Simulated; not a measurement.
A periodic model of amorphous germanium oxide (Ge30O60):

```xyz
90
Lattice="11.2840 0.0000 0.0000 0.0000 11.2840 0.0000 0.0000 0.0000 11.2840" Properties=species:S:1:pos:R:3 pbc="T T T"
Ge     9.5146     7.5185     1.8713
Ge    10.9449     7.2054     4.4994
Ge     9.5653     9.9380     8.3515
Ge     8.2130     1.4372     7.8059
Ge     2.7681     3.2529     2.5114
Ge     2.5866     2.4034     8.9157
Ge     3.6103     5.3009     8.6874
Ge     4.5703     7.0718     6.0649
Ge     4.7363     9.7449     8.8961
Ge     7.2087     7.9386     8.5341
Ge     3.9793     9.1055     2.2736
Ge     7.5387     5.2114     2.0883
Ge     7.0481     9.4378     2.9386
Ge     0.6740     2.4882     0.1517
Ge    10.1854     1.4238     2.6494
Ge     5.6108    11.0074     0.5117
Ge    10.4607     5.0275     9.7969
Ge     3.0818     7.6773    10.8771
Ge     3.2127     0.3562     6.5761
Ge     9.7742     4.0085     6.9400
Ge     7.1483     1.8477     1.9148
Ge     4.8666     1.8379     4.1754
Ge     9.0516    11.0029     5.2402
Ge     2.3042     9.0837     5.0266
Ge     8.0873     6.5076     5.9912
Ge     4.9328     4.9181     3.8582
Ge     5.6501     2.9273     9.0995
Ge    11.2306     8.0802    10.4969
Ge     0.1069     3.7979     4.3621
Ge     7.1476     5.4166    10.4124
O      9.7000     9.9273     6.5412
O     10.7108     5.0137     8.0357
O      0.2632     6.3634    10.1716
O      1.9429     3.4283     0.9750
O      3.4475     6.0322    10.3073
O      4.5480     0.6845     5.4549
O      3.8328     8.6718     5.8443
O      0.8724     8.1073     5.4260
O      6.7603     3.7007    10.2370
O      0.1206     1.2600     1.3352
O      2.5191     9.1474     3.2639
O     10.8834     3.0958     5.9122
O      1.3884     1.6803    10.0181
O      5.7636    10.4654    10.1393
O      7.7727    10.1075     4.4001
O      8.4795     7.1652     7.5801
O      4.0017     4.5364     2.3978
O      9.8488     8.2825     0.3154
O      1.9781    10.6816     5.7422
O      8.6917     0.9948     1.8383
O      5.0512     4.3472     8.1902
O     10.3025     0.3031     4.0702
O      3.9946     7.7608     1.1150
O      1.4892     8.3591     0.0391
O      6.3424     6.8625     5.9767
O      9.2595     0.3668     8.7603
O      3.4510     8.7761     9.5527
O      6.4265     1.3775     3.4730
O      4.1674     2.1730     9.7313
O      7.9281     7.9986     2.4586
O     10.2828     3.1348     3.1467
O      3.9242    11.0218     8.0494
O      7.6662     3.4979     1.7755
O      0.1580     5.5302     4.6232
O      1.7604     3.3428     3.9759
O      6.4988     1.6208     8.2457
O      6.6538     5.9244     0.7415
O      6.9723    10.3214     1.4162
O      9.2167     7.3752     4.9329
O     10.9402     7.8766     2.8614
O      8.9135     3.0211     8.1100
O      6.0333     1.4508     0.5844
O      5.8163     8.8120     7.8215
O      3.9903     6.1617     4.6560
O     11.0116     9.1991     9.1027
O     10.7097     3.6006    10.8287
O      8.8708     5.6721    10.2018
O      8.2023     9.2064     9.2409
O      6.3557     6.6961     9.4628
O      6.5996     5.4786     3.5638
O      8.5281     4.7927     5.9231
O      4.9949     3.4632     4.8854
O      3.6011     6.5490     7.4548
O      3.6601     1.7556     2.8591
O      9.2349     5.7575     2.0455
O      2.4107     1.7876     7.2546
O      4.0689    10.5940     1.2842
O      5.3902     8.9498     3.3561
O      8.2507     1.0800     6.0638
O      2.2526     4.1439     8.7164
```

Computed with PBE, scalar-relativistic without spin-orbit coupling (plane waves to 420 eV, PAW).

Preparation: random packing, a CHGNet melt and quench, and a DFT relaxation. O atoms were pushed apart under 1.9 Å during the dynamics, to hinder bonds among them. The hot cell started wider than the set density and was brought back towards it in steps. It is the lowest in DFT energy of 4 quenches. It is a model cell: composition and starting density were chosen by hand, and all elements were melted together. No dispersion term was used. Its density started from a set value of 3.89 and ended at 3.63 g/cm³. The simulated quench (nominally 84 K/ps over its main leg) is rapid and tends to freeze in more defects than a deposited or slowly cooled glass has. Values belong to this one cell and scatter from quench to quench. The volume was free in the relaxation, at fixed shape. Stress components on the final sampling reach 1.1 GPa.

Bonds are counted up to Ge-Ge 2.81 Å, Ge-O 2.02 Å, O-O 1.58 Å. Two cations that share two anions don't count as bonded, nor two that share one unless they lie closer than Ge-Ge 2.57 Å.

Task: Give the coordination numbers, mean bond lengths and angles.

Result: 
```
Property                                                          Result
---------------------------------  -------------------------------------
Mean coordination of Ge by anions                       4.00 (30 with 4)
Mean coordination of O                                  2.00 (60 with 2)
Mean Ge-O bond                     1.774 Å (spread 0.015 Å, 120 counted)
Bond angle at Ge                                mean 109.4°, spread 6.6°
Bond angle at O                                mean 130.0°, spread 11.3°
```

Task: List the pairs of like atoms that count as bonded by the rules above.

Result: There are none by these rules.
